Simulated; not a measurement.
The parent structure is InP in the zinc blende structure (space group F-43m, No. 216; a = 5.907 Å).

It is then changed as follows: As replaces 25.0 % of the P, ordered in a cell of 8 atoms (starting symmetry P-4m2) and fully relaxed.

The other end (x = 1) is InAs in the zinc blende structure (space group F-43m, No. 216): 28.50 Å³/atom, gap 0.08 eV.

Levels (PAW): r2SCAN (500 eV, no SOC); HSE06 (420 eV, no spin-orbit coupling).

The geometry is relaxed with r2SCAN.

| Item | Result |
|---|---|
| r2SCAN band gap | 0.76 eV |

With HSE06 at the same geometry, the band gap rises by 0.31 eV (0.76 eV → 1.07 eV).

Single points use the geometry relaxed with r2SCAN. Each cell is one ordered arrangement of few atoms, which overstates ordering effects compared with a random alloy. Stability against distortions was not tested. A zero or small gap of InAs can be the functional's error rather than a property of the material.
